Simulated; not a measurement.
Hypothetical diamond Ti, thickness series

Take Ti in the diamond structure (space group Fd-3m, No. 227; a = 5.679 Å; a hypothetical phase, not in the database extracts checked) as the base. Axes: x, y, z lie along the cube axes.

Free-standing slabs (2 atom(s) a layer) normal to [110] with 15 Å of vacuum; in-plane cell held at bulk. The atoms were relaxed from their diamond sites and moved far from them, while the slabs kept the space groups they started with; lower-symmetry structures may lie lower in energy.

All numbers come from Kohn–Sham DFT with the PBE functional, run with PAW and 420 eV plane waves, scalar-relativistic without spin-orbit coupling.

Notes on the quantities. layer's space group: with vacuum.

```json
[
 {"change": "base", "layer's space group": "–", "shortest interatomic distance": "2.459 Å", "thickness between the outermost nuclei": "–"},
 {"change": "1 layer", "layer's space group": "Pmma (No. 51)", "shortest interatomic distance": "2.235 Å", "thickness between the outermost nuclei": "–"},
 {"change": "2 layers", "layer's space group": "Pmna (No. 53)", "shortest interatomic distance": "2.073 Å", "thickness between the outermost nuclei": "1.86 Å"},
 {"change": "3 layers", "layer's space group": "Pmma (No. 51)", "shortest interatomic distance": "2.165 Å", "thickness between the outermost nuclei": "3.14 Å"},
 {"change": "4 layers", "layer's space group": "Pmna (No. 53)", "shortest interatomic distance": "2.362 Å", "thickness between the outermost nuclei": "3.03 Å"},
 {"change": "5 layers", "layer's space group": "Pmma (No. 51)", "shortest interatomic distance": "2.086 Å", "thickness between the outermost nuclei": "5.59 Å"},
 {"change": "6 layers", "layer's space group": "Pmna (No. 53)", "shortest interatomic distance": "2.263 Å", "thickness between the outermost nuclei": "7.06 Å"},
 {"change": "7 layers", "layer's space group": "Pmma (No. 51)", "shortest interatomic distance": "2.190 Å", "thickness between the outermost nuclei": "8.60 Å"}
]
```

No phonon test of stability was made. The final runs are not spin-polarised. Ti has a high density of states at the Fermi level and may be magnetic at this level.
